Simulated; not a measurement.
Base system: MgTe in the wurtzite structure (space group P6_3mc, No. 186; a = 4.6089 Å, c = 7.5001 Å). Axes: x lies along a and z along c of the hexagonal cell.

Computed with PBE (plane waves to 420 eV, PAW, spin-orbit coupling left out).

Modification: tensor shear ε_xz = +1.33 % (engineering shear γ = 0.0266), atoms relaxed at fixed cell.

Problem. What does the calculation give for the stress after the change?

Solution. The stress (xx, yy, zz, yz, xz, xy; compression positive) comes out as (-0.02, -0.01, 0.00, 0.00, -0.28, 0.00) GPa.

Problem. How does this affect the energy relative to the base?

Solution. The energy grows by 0.8 meV/atom.

The cells carry an imposed strain or load. Whether these cells are dynamically stable was not tested.

The program is a code for electronic structure.
